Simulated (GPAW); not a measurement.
Worked example: self-consistent single point of C (Imma, 2 atoms in the cell) in GPAW.

Computed with PBE, GPAW PAW datasets PBE (gpaw-data 1.0.1) (plane waves; GPAW).

The change in words: 1 x 1 x 1 supercell, one C atom moved by 0.02 angstrom along z. Reference geometry:
```
C
1.0
    0.00000     1.79242     1.79242
    1.79242     0.00000     1.79242
    1.79242     1.79242     0.00000
C
2
Cartesian
  0.00000   0.00000   0.00000
  0.89621   0.89621   0.89621
```

Reference input (self-consistent single point, DFT PBE, plane waves, GPAW PAW datasets PBE (gpaw-data 1.0.1)): mode = pw; ecut = 950 eV; xc = PBE; kpts = 12 12 12; mesh shift (steps) = 0 0 0; occupations.name = fermi-dirac; occupations.width = 0.01 eV; nbands = -4; convergence.density = 1e-05 e/electron; convergence.energy = 1e-05 eV/electron; convergence.bands = -2; symmetry.symmorphic = false. This run's input differs from it in these lines:

```diff
@@ -8,3 +8,3 @@
                     [1.792418, 1.792418, 0.000000]],
-              scaled_positions=[[0.000000, 0.000000, 0.000000],
+              scaled_positions=[[0.005579, 0.005579, -0.005579],
                                 [0.250000, 0.250000, 0.250000]],
```

Log, with long lists cut:

```
     iter     time        total  log10-change:
                         energy   eigst   dens
iter:   1 --:--:--   -18.675000   +1.09
iter:   2 --:--:--   -18.613581   -0.02  -0.85
iter:   3 --:--:--   -18.290927   +0.27  -0.87
iter:   4 --:--:--   -18.287671   -0.94  -1.28
iter:   5 --:--:--   -18.235501   -2.11  -1.28
   [... 3 lines left out ...]
iter:   9 --:--:--   -18.200332   +0.48  -0.49
iter:  10 --:--:--   -18.202630   -0.93  -2.47
iter:  11 --:--:--   -18.202422   -1.90  -2.61
iter:  12 --:--:--   -18.202403   -2.84  -3.13
iter:  13 --:--:--   -18.202418c  -3.37  -3.29
iter:  14 --:--:--   -18.202418c  -4.44  -3.17
iter:  15 --:--:--   -18.202418c  -5.12  -3.94
iter:  16 --:--:--   -18.202418c  -5.96  -4.03
iter:  17 --:--:--   -18.202418c  -6.70  -4.12
iter:  18 --:--:--   -18.202418c  -6.55  -4.15
iter:  19 --:--:--   -18.202418c  -7.35  -4.60
iter:  20 --:--:--   -18.202418c  -8.34c -4.78
iter:  21 --:--:--   -18.202418c  -8.96c -4.82
iter:  22 --:--:--   -18.202418c  -8.58c -4.85
iter:  23 --:--:--   -18.202418c  -9.30c -5.51c
Converged after 23 iterations.

Dipole moment: (-1.861251, -1.861251, -2.193189) |e|*Ang

Energy contributions relative to reference atoms: (reference = -2055.256231)

Kinetic:        +15.048695
Potential:      -14.499584
External:        +0.000000
XC:             -18.790031
Entropy (-ST):   -0.000000
Local:           +0.038502
SIC:             +0.000000
--------------------------
Free energy:    -18.202418
Extrapolated:   -18.202418

Showing only first 2 kpts
 Kpt  Band  Eigenvalues  Occupancy
  0     2     11.81350    2.00000
  0     3     12.11087    2.00000
  0     4     17.09788    0.00000
  0     5     17.35699    0.00000

  1     2     10.07961    2.00000
  1     3     11.20151    2.00000
  1     4     18.14577    0.00000
  1     5     18.40153    0.00000

Fermi level: 15.72321

Gap: 3.811 eV
Transition (v -> c):
   [... lines left out ...]
Direct/indirect transitions are different
Direct gap: 4.987 eV
Transition at: (s=0, k=0, n=3, [-0.00, -0.00, -0.00])
Energy (eV): -18.202418

Forces in eV/Ang:
  0 C     0.00000    0.00000   -0.72070
  1 C     0.00000   -0.00000    0.72069

Stress tensor:
     0.029791    -0.003828    -0.000000
    -0.003828     0.029791    -0.000000
    -0.000000    -0.000000     0.030334
Stress (GPa, Voigt): [ 4.773   4.773   4.86   -0.     -0.     -0.6134]
```

The run converged in 23 iterations. GPAW prints stress with tension positive. Against the reference run the free energy goes up by 3.6 meV/atom, the largest force goes from 0.000 to 0.721 eV/Å and the gap on the mesh goes from 4.122 to 3.811 eV.

At such cutoffs GPAW's stress carries a finite-basis (Pulay) error, which enters relaxed cells too; its log prints stress with tension positive.

The starting cell has typed, rounded lattice constants, without a prior relaxation at this level. Its lattice was rescaled by up to half a per cent. For this run, on top of that: 1 x 1 x 1 supercell, one C atom moved by 0.02 angstrom along z.

Cost on one core of a shared machine: roughly 40 s.
